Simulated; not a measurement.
Point defect V_Ta+Al_Ta in epsilon TaN

Calculation: PBE, PAW (plane waves to 420 eV). Set-up: 72-site cell; 4×4×4 Γ-centred k-points; start: the Ta(1) site; Ta(1) 2.92 Å away, along c; no spin–orbit coupling; not converged in cell size; the relaxation kept the symmetry of the starting site; relaxed from one start, so a lower configuration may exist; flagged in the runs: a host that isn't quite at rest in this cell.

Neighbours after relaxation, in Å: of the emptied site: N 2.09, N 2.09, N 2.09, Ta 2.85; of the Al atom: N 1.95, N 1.95, N 1.95, Ta 2.65.

Formation energies E_f are those of the neutral cell. Chemical conditions: N-richest allowed (Δμ(Ta) = -1.66 eV, Δμ(Al) = -2.07 eV, bounded by Ta3N5 (Cmcm), wurtzite AlN; only phases computed here count, gases as isolated molecules at 0 K); Ta-richest allowed (Δμ(Ta) = -0.41 eV, Δμ(Al) = -0.82 eV, bounded by Ta2N (P-31m), wurtzite AlN; only phases computed here count, gases as isolated molecules at 0 K). Reference phases: Al: fcc Al, Ta: bcc Ta.

The name describes the start; the neighbours show where the atoms ended.

```csv
charge,moment (μB),point group,largest move off a lattice site (Å),"E_f, N-richest allowed (eV)","E_f, Ta-richest allowed (eV)"
0,not spin-polarised,C3v,0.34,3.33,4.58
```

Point groups are those of the whole cell at tolerances of 0.03 and 0.1 Å ("near" where only the looser one holds); none is given for unsettled states.

Flagged in the runs: a host that isn't quite at rest in this cell.

All states together cost very roughly 40 core-minutes.
